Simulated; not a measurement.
Cell and atoms of amorphous Si16O35 on silicon (001): The first 32 atoms are the crystal; the cell repeats, so the film has two interfaces. The lateral cell is the crystal's; the film's thickness and make-up were set by hand, and it can trade atoms with the crystal's faces. Levels at the Fermi energy are partly filled.

The film was packed at random, melted and quenched on the CHGNet potential while the crystal's atoms were held, annealed with the faces free, and all was then relaxed with DFT. O atoms were pushed apart under 1.9 Å during the dynamics, to hinder bonds among them. The hot cell started wider than the set density and was brought back towards it in steps. It is the lowest in DFT energy of 4 quenches. It is a model cell: composition and starting density were chosen by hand. No dispersion term was used.

```yaml
crystal:
  lattice:
    - [7.73575, 0.00000, 0.00000]
    - [0.00000, 7.73575, 0.00000]
    - [0.00000, 0.00000, 23.83744]
  atoms:
    - { symbol: Si, position: [0.17869, 0.21354, 0.99058] }
    - { symbol: Si, position: [0.48493, 0.65411, 0.90057] }
    - { symbol: Si, position: [0.76965, 0.24150, 0.00408] }
    - { symbol: Si, position: [0.77488, 0.73906, 0.98955] }
    - { symbol: Si, position: [0.22491, 0.88330, 0.06397] }
    - { symbol: Si, position: [0.22995, 0.54230, 0.07325] }
    - { symbol: Si, position: [0.75290, 0.97507, 0.05391] }
    - { symbol: Si, position: [0.73553, 0.49768, 0.05436] }
    - { symbol: Si, position: [0.98414, 0.96313, 0.12024] }
    - { symbol: Si, position: [0.97327, 0.49697, 0.12266] }
    - { symbol: Si, position: [0.48599, 0.97055, 0.10901] }
    - { symbol: Si, position: [0.49304, 0.48697, 0.11658] }
    - { symbol: Si, position: [0.98134, 0.22638, 0.17159] }
    - { symbol: Si, position: [0.96741, 0.73017, 0.18304] }
    - { symbol: Si, position: [0.47642, 0.22076, 0.16881] }
    - { symbol: Si, position: [0.48357, 0.73373, 0.17343] }
    - { symbol: Si, position: [0.22601, 0.21627, 0.23104] }
    - { symbol: Si, position: [0.23241, 0.72254, 0.23249] }
    - { symbol: Si, position: [0.72699, 0.20873, 0.22666] }
    - { symbol: Si, position: [0.71563, 0.72192, 0.23492] }
    - { symbol: Si, position: [0.22427, 0.96606, 0.29194] }
    - { symbol: Si, position: [0.22891, 0.46743, 0.28844] }
    - { symbol: Si, position: [0.72346, 0.96913, 0.28884] }
    - { symbol: Si, position: [0.71621, 0.45869, 0.28214] }
    - { symbol: Si, position: [0.96970, 0.94412, 0.34900] }
    - { symbol: Si, position: [0.96552, 0.47685, 0.33963] }
    - { symbol: Si, position: [0.47722, 0.95974, 0.34715] }
    - { symbol: Si, position: [0.48027, 0.45149, 0.34506] }
    - { symbol: Si, position: [0.86756, 0.21320, 0.36498] }
    - { symbol: Si, position: [0.85097, 0.69584, 0.39827] }
    - { symbol: Si, position: [0.57991, 0.20314, 0.39351] }
    - { symbol: Si, position: [0.53591, 0.70224, 0.39569] }
    - { symbol: Si, position: [0.11132, 0.71200, 0.91003] }
    - { symbol: Si, position: [0.71257, 0.22441, 0.51490] }
    - { symbol: Si, position: [0.08106, 0.32534, 0.53024] }
    - { symbol: Si, position: [0.74112, 0.39492, 0.80186] }
    - { symbol: Si, position: [0.12889, 0.09005, 0.63300] }
    - { symbol: Si, position: [0.52156, 0.05344, 0.79306] }
    - { symbol: Si, position: [0.44479, 0.90979, 0.68832] }
    - { symbol: Si, position: [0.53577, 0.74072, 0.79746] }
    - { symbol: Si, position: [0.31566, 0.61760, 0.50845] }
    - { symbol: Si, position: [0.76388, 0.93464, 0.60517] }
    - { symbol: Si, position: [0.13404, 0.01137, 0.82818] }
    - { symbol: Si, position: [0.48487, 0.39353, 0.95687] }
    - { symbol: Si, position: [0.99082, 0.34399, 0.89366] }
    - { symbol: Si, position: [0.95993, 0.67025, 0.52832] }
    - { symbol: Si, position: [0.07483, 0.24988, 0.74403] }
    - { symbol: Si, position: [0.56551, 0.48899, 0.59883] }
    - { symbol: O, position: [0.64492, 0.24341, 0.94802] }
    - { symbol: O, position: [0.30981, 0.75566, 0.92710] }
    - { symbol: O, position: [0.31427, 0.26066, 0.94172] }
    - { symbol: O, position: [0.41209, 0.61010, 0.56948] }
    - { symbol: O, position: [0.41901, 0.75425, 0.73589] }
    - { symbol: O, position: [0.97387, 0.72999, 0.96166] }
    - { symbol: O, position: [0.47792, 0.08518, 0.72560] }
    - { symbol: O, position: [0.81911, 0.77249, 0.56578] }
    - { symbol: O, position: [0.88633, 0.33961, 0.75567] }
    - { symbol: O, position: [0.12054, 0.50732, 0.89179] }
    - { symbol: O, position: [0.16535, 0.18016, 0.57183] }
    - { symbol: O, position: [0.05021, 0.17107, 0.86316] }
    - { symbol: O, position: [0.88196, 0.64871, 0.46544] }
    - { symbol: O, position: [0.12272, 0.25132, 0.67746] }
    - { symbol: O, position: [0.06546, 0.04130, 0.76392] }
    - { symbol: O, position: [0.27751, 0.94690, 0.64801] }
    - { symbol: O, position: [0.06112, 0.83236, 0.85552] }
    - { symbol: O, position: [0.93919, 0.99886, 0.63638] }
    - { symbol: O, position: [0.99030, 0.48832, 0.56304] }
    - { symbol: O, position: [0.18063, 0.01190, 0.00715] }
    - { symbol: O, position: [0.18737, 0.34880, 0.04097] }
    - { symbol: O, position: [0.67005, 0.58144, 0.78112] }
    - { symbol: O, position: [0.58597, 0.17441, 0.46298] }
    - { symbol: O, position: [0.61674, 0.87287, 0.64969] }
    - { symbol: O, position: [0.15297, 0.75367, 0.51852] }
    - { symbol: O, position: [0.64672, 0.40869, 0.53910] }
    - { symbol: O, position: [0.97498, 0.26528, 0.96174] }
    - { symbol: O, position: [0.34218, 0.03095, 0.83070] }
    - { symbol: O, position: [0.60297, 0.23978, 0.81130] }
    - { symbol: O, position: [0.81784, 0.42141, 0.86575] }
    - { symbol: O, position: [0.44016, 0.68791, 0.45868] }
    - { symbol: O, position: [0.64709, 0.75544, 0.93421] }
    - { symbol: O, position: [0.91978, 0.23185, 0.49588] }
    - { symbol: O, position: [0.23312, 0.42150, 0.49260] }
    - { symbol: O, position: [0.68480, 0.08369, 0.56495] }
```

These are PBE, scalar-relativistic without spin-orbit coupling (plane waves to 420 eV, PAW) values and carry that method's errors. Sampling: a 3×3×1 Γ-centred mesh; Fermi-Dirac width 0.01 eV; collinear spin, started from moments on atoms (at the end a net moment of 0.9 μB). On the 2D mesh stress components reach 2.1 GPa and force components 0.28 eV/Å. The crystal spans z = 21.5 to 9.5 Å across the cell's face (c = 23.8 Å).

The quench (nominally 760 K/ps over its main leg) was far faster than any real one, so the model tends to hold more defects than a real film. A cell of this size samples the disorder only roughly.

log10 of the states by slice (weights in the atoms' Voronoi cells, binned by the atoms' height, so slices without atoms are blank; states per eV and 1 Å slice, plus 0.01; Gaussian width 0.15 eV), x = z in Å, y = E - EF in eV:

```
|688088768706554535574666|
|688088768706443435574676|
|688088868706433335574676|
|688088868706445335474676|
|688088768705668445463666|
|688088768705557434363566|
|687077768705323113252566|
|687077768705310002142456|
|687077768705210125332456|
|677077657604210247543445|
|466066647604210135432344|
|355055537504100001020242|
|355044325302000002151562|
|455045426403000002152573|
|244034415402000001030351|
|344044424301000002100022|
|466066646503110136532233|
|577077647604111247533234|
|577077657605213014231245|
|578088768705547214361455|
|678087768706658325572675|
|678088768706446214361565|
|688088768706322002141365|
|688088768605221003242465|
|688088768706331215463575|
|678088768606441215564575|
|677088768607773537676675|
|677088768608894868887786|
|777088768608895978887797|
|777077768609895878888798|
|777066657609895878888797|
|876066647609895878888787|
|876066647709895978888798|
|876066647709895977988787|
|876066647709895977888788|
|866066647709895977888787|
```
Scale: ten equal steps from -2.000 (start of '0') to 0.9137 (end of '9'), in the order '0123456789'; x runs from 0.497 to 23.3, y from -6.00 (bottom) to 2.75 (top).

The film has filled gap states; no band offsets are read from this model.
